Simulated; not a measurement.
Consider CdSe in the wurtzite structure (space group P6_3mc, No. 186; a = 4.383 Å, c = 7.155 Å).

Structures relaxed with Kohn–Sham DFT with the PBE functional, run with PAW and 420 eV plane waves, no spin-orbit coupling, earlier PAW set.

Base:

Simulated powder pattern, Mo Kα, λ = 0.71073 Å (kinematic, ideal powder, no thermal factors, no anomalous dispersion; the 10 strongest lines at most, above 2 %, up to 2θ = 40°):

```csv
2θ (°),I/Imax (%),hkl
10.74,100,(100)
11.40,60,(002)
12.17,76,(101)
15.69,40,(102)
18.66,97,(110)
20.27,99,(103)
21.93,64,(112)
27.69,39,(203)
30.78,28,(105)
33.60,42,(213)
```

One thing is altered: full substitution Se → Te; the structure is relaxed again.

After the change:

Simulated powder pattern, Mo Kα, λ = 0.71073 Å (kinematic, ideal powder, no thermal factors, no anomalous dispersion; the 10 strongest lines at most, above 2 %, up to 2θ = 40°):

```json
[
 {"2θ (°)": "10.07", "I/Imax (%)": "97", "hkl": "(100)"},
 {"2θ (°)": "10.64", "I/Imax (%)": "56", "hkl": "(002)"},
 {"2θ (°)": "11.39", "I/Imax (%)": "64", "hkl": "(101)"},
 {"2θ (°)": "14.67", "I/Imax (%)": "38", "hkl": "(102)"},
 {"2θ (°)": "17.49", "I/Imax (%)": "97", "hkl": "(110)"},
 {"2θ (°)": "18.93", "I/Imax (%)": "100", "hkl": "(103)"},
 {"2θ (°)": "20.52", "I/Imax (%)": "62", "hkl": "(112)"},
 {"2θ (°)": "25.88", "I/Imax (%)": "41", "hkl": "(203)"},
 {"2θ (°)": "28.70", "I/Imax (%)": "29", "hkl": "(105)"},
 {"2θ (°)": "31.41", "I/Imax (%)": "44", "hkl": "(213)"}
]
```

The indices refer to each structure's own conventional cell; one index is shown for lines that coincide.

Stability against distortions was not tested. For CdTe in this form, whether it has been made was not checked. This is not the structure that CdTe has at room temperature and ambient pressure.
